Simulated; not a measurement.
CsCl-type CaO (model structure), treated with PBEsol (PAW).

Numerical settings: plane-wave cutoff 500 eV, 14×14×14 k mesh, Fermi–Dirac smearing 0.05 eV, scalar-relativistic PAW data made under PBE.

Cell (relaxed at this level):

```cif
data_CaO
_chemical_formula_sum 'Ca1 O1'
_space_group_name_H-M_alt 'Pm-3m'
_space_group_IT_number 221
_space_group_name_Hall '-P 4 2 3'
_cell_length_a 2.88822
_cell_length_b 2.88822
_cell_length_c 2.88822
_cell_angle_alpha 90.000
_cell_angle_beta 90.000
_cell_angle_gamma 90.000
loop_
_atom_site_label
_atom_site_type_symbol
_atom_site_symmetry_multiplicity
_atom_site_Wyckoff_symbol
_atom_site_fract_x
_atom_site_fract_y
_atom_site_fract_z
_atom_site_occupancy
Ca1 Ca 1 a 0.00000 0.00000 0.00000 1
O1 O 1 b 0.50000 0.50000 0.50000 1
```

Problem. Give the computed band gap.

Solution. 
* **band gap**: 2.69 eV (on the SCF k mesh)

Note: the relaxation could raise the start's symmetry but not lower it, so the cell can be a saddle point.

The computed numbers hold no vibrational or temperature effects.

Cost on a shared machine: about 8 core-seconds (a rough figure).

A model structure was made by putting elements into a prototype or built by hand; it is no filed structure, need not be a known phase, and can be a saddle point held by its symmetry.

The program is a first-principles code.
